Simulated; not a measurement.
Consider the following.

Host crystal: anatase TiO2, with a band gap (PBE, scalar-relativistic without spin-orbit coupling).

End structure of the 2x1 (101) surface of anatase TiO2 (cut with top plane O):

```xyz
36
Lattice="7.5975 0.0000 0.0000 1.8994 5.2090 0.0000 0.0000 0.0000 28.5000" Properties=species:S:1:pos:R:3 pbc="T T T"
O      1.8994     2.2734     9.5548
O      5.6981     2.2734     9.5548
Ti     1.8994     3.8696    10.4672
Ti     5.6981     3.8696    10.4672
O      3.7988     4.3968    10.2347
O      7.5975     4.3968    10.2347
O      3.7988     0.6610    10.9426
O      7.5975     0.6610    10.9426
Ti     1.8994     1.0646    10.9433
Ti     5.6981     1.0646    10.9433
O      1.8994     2.8956    11.9562
O      5.6981     2.8956    11.9562
O      1.8994     0.6402    13.0347
O      5.6981     0.6402    13.0347
Ti     1.8994     2.3918    13.9586
Ti     5.6982     2.3918    13.9586
O      3.7988     2.8112    14.0001
O      7.5975     2.8112    14.0001
O      1.8994     4.3244    14.4999
O      5.6981     4.3244    14.4999
Ti     3.7987     4.7437    14.5414
Ti     7.5975     4.7437    14.5414
O      1.8994     1.2863    15.4653
O      5.6981     1.2863    15.4653
O      3.7987     4.2399    16.5438
O      7.5975     4.2399    16.5438
Ti     1.8994     0.8619    17.5567
Ti     5.6981     0.8619    17.5567
O      3.7988     1.2655    17.5574
O      7.5975     1.2655    17.5574
O      1.8994     2.7387    18.2653
O      5.6981     2.7387    18.2653
Ti     3.7988     3.2660    18.0328
Ti     7.5975     3.2660    18.0328
O      3.7988     4.8621    18.9452
O      7.5975     4.8621    18.9452
```

Slab: 36 atoms, 9.4 Å thick at the start (thin: gaps and levels are the slab's own); k 3x4x1, smearing 0.01 eV, dipole-corrected; 14 atoms held, the rest relaxed; symmetry of the start imposed; no spin, no spin-orbit, no U.

Task: Estimate the gap of the slab on its k-mesh that PBE returns for this input.

Result: 2.54 eV

Task: What highest filled level below the top vacuum level does PBE give?

Result: 7.49 eV
